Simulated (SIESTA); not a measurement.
**SIESTA on the (100) slab of Sr3BiN (cut from a parent of space group no. 221; 10 atoms in the cell)**

A self-consistent loop that failed, and attempts to fix it. Method: DFT, GGA PBEsol, numerical atomic orbitals TZP, PseudoDojo PBEsol standard norm-conserving potentials (rewritten from UPF to PSML).

The input file:

```
# files in the folder: Sr.psml Bi.psml N.psml (PseudoDojo PBEsol standard)
SystemName  BiSr3N
SystemLabel bisr3n

NumberOfAtoms                10
NumberOfSpecies              3
%block ChemicalSpeciesLabel
  1 38 Sr
  2 83 Bi
  3 7 N
%endblock ChemicalSpeciesLabel
LatticeConstant              1.0 Ang
%block LatticeVectors
     5.208765000    0.000000000    0.000000000
     0.000000000    5.208765000    0.000000000
     0.000000000    0.000000000   21.813217000
%endblock LatticeVectors
AtomicCoordinatesFormat      Fractional
%block AtomicCoordinatesAndAtomicSpecies
     0.500000000    0.000000000    0.320906000  1
     0.500000000    0.500000000    0.440302000  1
     0.000000000    0.500000000    0.320906000  1
     0.000000000    0.000000000    0.440302000  2
     0.500000000    0.500000000    0.320906000  3
     0.500000000    0.000000000    0.559698000  1
     0.500000000    0.500000000    0.679094000  1
     0.000000000    0.500000000    0.559698000  1
     0.000000000    0.000000000    0.679094000  2
     0.500000000    0.500000000    0.559698000  3
%endblock AtomicCoordinatesAndAtomicSpecies

XC.functional                GGA
XC.authors                   PBEsol
PAO.BasisSize                TZP
PAO.EnergyShift              0.01 Ry
MeshCutoff                   400 Ry
%block kgrid.MonkhorstPack
    2   0   0  0.0
    0   2   0  0.0
    0   0   1  0.0
%endblock kgrid.MonkhorstPack
OccupationFunction           FD
ElectronicTemperature        116.05 K

MaxSCFIterations             150
SCF.Mixer.Method             Broyden
SCF.Mixer.Weight             0.25
SCF.Mixer.History            6
SCF.DM.Tolerance             1.0E-05
Diag.ParallelOverK           true
WriteForces                  true
```

Log, with long lists cut:

```
        iscf     Eharris(eV)        E_KS(eV)     FreeEng(eV)     dDmax    Ef(eV) dHmax(eV)
   scf:    1   -10480.432059   -10558.565364   -10558.565364  2.100145 -4.194452 26.411772
   scf:    2   -10562.204623   -10575.556662   -10575.563826  2.680935 -3.272484 12.040161
   scf:    3   -10531.563479   -10571.001503   -10571.008435  1.175599 -3.145510 18.739514
   scf:    4   -10585.737619   -10582.016165   -10582.016166  0.550633 -3.538128  4.541183
   scf:    5   -10582.826331   -10582.466872   -10582.466906  0.175978 -3.405367  3.514063
   [... 141 lines left out ...]
   scf:  147   -10583.124418   -10583.124418   -10583.133914  0.000040 -3.241376  0.000381
   scf:  148   -10583.124418   -10583.124418   -10583.133914  0.000040 -3.241383  0.000397
   scf:  149   -10583.124418   -10583.124418   -10583.133914  0.000039 -3.241375  0.000425
   scf:  150   -10583.124418   -10583.124418   -10583.133914  0.000037 -3.241387  0.000570
SCF_NOT_CONV: SCF did not converge in maximum number of steps (required).
SCF_NOT_CONV: SCF did not converge in maximum number of steps (required).
Geom step, scf iteration, dDmax, dHmax:    0   150      0.000037     0.000042
Geom step, scf iteration, dDmax, dHmax:    0   150      0.000037     0.000042

ABNORMAL_TERMINATION
ABNORMAL_TERMINATION
Stopping Program from Node:    0
Stopping Program from Node:    0
```

### Question
Which changes of the SCF settings fix it?

### Answer
Several changes can work. Four separate ones did here: (1) SCF.Mixer.History: 6 → 10; (2) SCF.Mixer.Method: Broyden → Pulay with SCF.Mixer.Weight: 0.25 → 0.1 and SCF.Mix: default → density; (3) SCF.Mixer.Weight: 0.25 → 0.1 with SCF.Mix set to Hamiltonian (already SIESTA's default, so the smaller weight is the real change); (4) SCF.Mixer.Weight: 0.25 → 0.02. Each run also had MaxSCFIterations raised from 150 to 300, but all four converged in fewer than 150 iterations, so the higher limit wasn't what helped.

```tsv
change	ending	iterations	free energy (eV/atom)	net moment (μB/atom)
MaxSCFIterations: 150 → 300; SCF.Mixer.History: 6 → 10	converged	24	-1058.3134	–
MaxSCFIterations: 150 → 300; SCF.Mixer.Method: Broyden → Pulay; SCF.Mixer.Weight: 0.25 → 0.1; SCF.Mix: default → density	converged	54	-1058.3134	–
MaxSCFIterations: 150 → 300; SCF.Mixer.Weight: 0.25 → 0.1; SCF.Mix: default → Hamiltonian	converged	51	-1058.3134	–
MaxSCFIterations: 150 → 300; SCF.Mixer.Weight: 0.25 → 0.02	converged	77	-1058.3134	–
ElectronicTemperature: 116.05 K → 2320.9 K	not converged	150	–	–
```

The starting cell comes from a database of computed structures (which also holds hypothetical and non-ambient phases and stackings), without a prior relaxation at this level. The slab is cut from that crystal, and its faces are unrelaxed. Its lattice was rescaled by up to half a per cent. The two faces of this cut differ, and no dipole correction was used.
